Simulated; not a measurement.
## Input and output of a self-consistent single point for the (100) slab of ZrB (cut from a parent of space group no. 225; 8 atoms in the cell) (unnamed code)

Method: PBE, PAW files (plane waves; the unnamed code).

This input was run:

Unnamed-code input:
```yaml
crystal:
  lattice:
    - [3.47376100, 0.00000000, 0.00000000]
    - [-3.47376100, 3.47376100, 0.00000000]
    - [0.00000000, 0.00000000, 23.36900000]
  atoms:
    - { symbol: B, position_ang: [0.00000000, 0.00000000, 10.45638894] }
    - { symbol: B, position_ang: [1.73688050, 1.73688050, 8.00000325] }
    - { symbol: B, position_ang: [0.00000000, 0.00000000, 15.36899675] }
    - { symbol: B, position_ang: [1.73688050, 1.73688050, 12.91270453] }
    - { symbol: Zr, position_ang: [0.00000000, 0.00000000, 8.00000325] }
    - { symbol: Zr, position_ang: [1.73688050, 1.73688050, 10.45638894] }
    - { symbol: Zr, position_ang: [0.00000000, 0.00000000, 12.91270453] }
    - { symbol: Zr, position_ang: [1.73688050, 1.73688050, 15.36899675] }
basis:
  ecutwfc: 420.0
kpoints:
  mp_grid: { grid: [7, 7, 1] }
hamiltonian:
  xc: pbe
  pseudopotentials: { paw: { folder: ./paw }, kind: paw }
scf:
  occupations: { method: gaussian, width: 0.2 }
output:
  forces: true
  eigenvalues: true
  stress: true
```

The program printed (abridged):

```
WARN the atoms were moved onto the symmetric positions of the space group found under crystal.symmetry.tolerance 1.0e-5 (fractional …
WARN dft: RAYON_NUM_THREADS=1 ignored (pool sized by the plan → 1); use --threads N
Pseudopotentials: kind: paw
Pseudopotential: B, paw, valence charge 3
Pseudopotential: Zr, paw, valence charge 12
Crystal: 8 atoms, lattice volume = 281.994 Å³
Basis set: ecut = 420 eV, 5451 PW (Γ), exchange–correlation on 48×72×320 points (8 copies of the dense FFT grid, shifted against one another)
Bands: 38, of which v1, the nominal top of the filled ones, is band 30 counted from 1 (29 counted from 0)
Symmetry: 16 space group operations
Space group: P4/nmm (ITA 129), of the structure as read, at distance tolerance 6.6e-5 Å
k-points: 10 of 49
Initial density: superposition of atomic densities (neutral atoms: chi_scale 0, normalization atom)
Initial wavefunctions: pseudopotential atomic-orbital guess
Eigensolver: davidson
Functional: x = pbe(κ = 0.804, μ = 0.2195149727645171), c = pbe(β = 0.06672455060314922)
SCF iter   1: F=—  HF=-17365.856969 eV  |F-HF|=—  |Δ(HF+E_count)|=         —  Δρ=5.43e-2  dr2=4.13e1  ethr=3.10e-3  ⟨swp⟩=7.0  Hψ=1849  notcnv=0
all-band conjugate gradients solve this SCF's bands
preconditioner: auto → LDOS
SCF iter   2: F=—  HF=-17359.687426 eV  |F-HF|=—  |Δ(HF+E_count)|=    6.17e0  Δρ=2.46e-2  dr2=1.62e0  ethr=3.10e-3  ⟨swp⟩=4.4  Hψ=1077  notcnv=0  defer=16
SCF iter   3: F=—  HF=-17359.616821 eV  |F-HF|=—  |Δ(HF+E_count)|=   7.06e-2  Δρ=8.59e-3  dr2=5.93e-1  ethr=2.70e-3  ⟨swp⟩=2.8  Hψ=786  notcnv=0  defer=17
SCF iter   4: F=—  HF=-17359.508293 eV  |F-HF|=—  |Δ(HF+E_count)|=   1.09e-1  Δρ=2.88e-3  dr2=4.15e-2  ethr=9.88e-4  ⟨swp⟩=2.3  Hψ=690  notcnv=0  defer=17
SCF iter   5: F=—  HF=-17359.503305 eV  |F-HF|=—  |Δ(HF+E_count)|=   4.99e-3  Δρ=7.54e-4  dr2=4.47e-3  ethr=6.92e-5  ⟨swp⟩=2.3  Hψ=561  notcnv=0  defer=17
SCF iter   6: F=—  HF=-17359.502998 eV  |F-HF|=—  |Δ(HF+E_count)|=   3.07e-4  Δρ=3.18e-4  dr2=5.64e-4  ethr=7.44e-6  ⟨swp⟩=2.8  Hψ=705  notcnv=0  defer=17
SCF iter   7: F=—  HF=-17359.502903 eV  |F-HF|=—  |Δ(HF+E_count)|=   9.51e-5  Δρ=7.50e-5  dr2=3.05e-5  ethr=9.40e-7  ⟨swp⟩=2.0  Hψ=548  notcnv=0  defer=17
SCF iter   8: F=—  HF=-17359.502939 eV  |F-HF|=—  |Δ(HF+E_count)|=   3.64e-5  Δρ=1.85e-5  dr2=1.48e-6  ethr=5.09e-8  ⟨swp⟩=2.7  Hψ=627  notcnv=0  defer=17
SCF iter   9: F=—  HF=-17359.502940 eV  |F-HF|=—  |Δ(HF+E_count)|=   6.32e-7  Δρ=4.20e-6  dr2=1.03e-7  ethr=2.47e-9  ⟨swp⟩=2.6  Hψ=667  notcnv=0  defer=17
SCF iter  10: F=-17359.502940 eV  HF=-17359.502940 eV  |F-HF|=1.06e-8  |Δ(HF+E_count)|=   4.02e-8  Δρ=1.14e-6  dr2=7.50e-9  ethr=1.67e-10  ⟨swp⟩=16.5  Hψ=2150  notcnv=0
SCF 1 converged in 10 iterations: F = -17359.502940 eV  dr2 = 7.50e-9
SCF converged after 10 iterations
Free energy (F): -17359.502940 eV
Harris-Foulkes:  -17359.502940 eV  (|F-HF|=1.06e-8)
Internal energy: -17359.368780 eV  (E = F + TS)
E sigma→0 (E₀):  -17359.435860 eV
Entropy (-TS):   -0.134160 eV (-16.770 meV/atom)
Fermi energy:    2.763512 eV
--- Per-component energies (eV) ---
  E_band       = -903.669866
  E_kinetic    = 1438.866364
  E_local      = -38818.136885  (includes V_loc(G=0)·N_el)
  E_nonlocal   = 333.995003
  E_hartree    = 18702.766076
  E_xc         = -744.054046
  E_vxc        = -877.593987  (∫ρ·V_xc dr)
  E_paw        = -12167.122080  (= ΣΔE_a)
  E_vpaw       = -386.334266  (= ΣTr[D̂ρ^β])
  E_aug_tail   = -0.000079  (compensation charges beyond the density's cutoff)
  E_ewald      = 13894.316866
  E_smearing   = -0.134160  (= −TS)
  E_closure    = -0.000000  (closes the sum)
  Σ components = -17359.502940   (vs F -17359.502940, Δ=0.00e0)
--- Forces (eV/Å), atoms counted from 1 ---
  atom   1  B      0.00000000     0.00000000    -0.02751076
  atom   2  B      0.00000000     0.00000000     0.33275860
  atom   3  B      0.00000000     0.00000000    -0.33275860
  atom   4  B     -0.00000000     0.00000000     0.02751076
  atom   5  Zr     0.00000000     0.00000000     0.06889218
  atom   6  Zr    -0.00000000     0.00000000    -0.18786206
  atom   7  Zr     0.00000000     0.00000000     0.18786206
  atom   8  Zr    -0.00000000     0.00000000    -0.06889218
  max |Σ_I F_I| component: 6.94e-17 eV/Å
--- Stress (GPa, compression-positive) ---
       -2.551310      -0.000000      -0.000000
       -0.000000      -2.551310       0.000000
       -0.000000       0.000000      -1.380994
  P = ⅓ Tr σ = -2.1612 GPa (-21.612 kbar)
  The stress holds the Pulay correction. Without it, at fixed plane waves, as pw.x and ABINIT print it: P = -2.1800 GPa
--- Band table (eV; the first three rows and the last of 10) ---
  k-point 0: bands = ["-45.3461", "-45.3461", "-44.7337", "-44.6962", "-23.5746", "-23.5704", "-23.2008", "-23.2008", "-23.2002", "-23.2002", "-22.9086", "-22.7173", "-22.7173", "-22.6763", "-22.6256", "-22.6256", "-4.9655", "-4.2585", "-3.5339", [...]
  k-point 1: bands = ["-45.3426", "-45.3426", "-44.7284", "-44.6946", "-23.5677", "-23.5662", "-23.2585", "-23.2554", "-23.1934", "-23.1929", "-22.9006", "-22.7847", "-22.7067", "-22.6710", "-22.6606", "-22.6238", "-4.6733", "-3.9767", "-3.2630", [...]
  k-point 2: bands = ["-45.3347", "-45.3347", "-44.7155", "-44.6920", "-23.5576", "-23.5543", "-23.3802", "-23.3751", "-23.1768", "-23.1766", "-22.9182", "-22.8976", "-22.7361", "-22.6802", "-22.6666", "-22.6225", "-3.8742", "-3.2074", "-2.5294", [...]
  k-point 9: bands = ["-45.3111", "-45.3111", "-44.6805", "-44.6786", "-23.5096", "-23.5093", "-23.4265", "-23.4261", "-23.4254", "-23.4238", "-22.9655", "-22.9623", "-22.8378", "-22.8229", "-22.7557", "-22.7402", "-3.0653", "-2.9908", "-2.6301", [...]
```

The run converged in 10 iterations.

The starting cell comes from a database of computed structures (which also holds hypothetical and non-ambient phases and stackings), without a prior relaxation at this level. The slab is cut from that crystal, and its faces are unrelaxed. Spin polarisation is off, though cut faces can carry moments; the slab shows no gap.
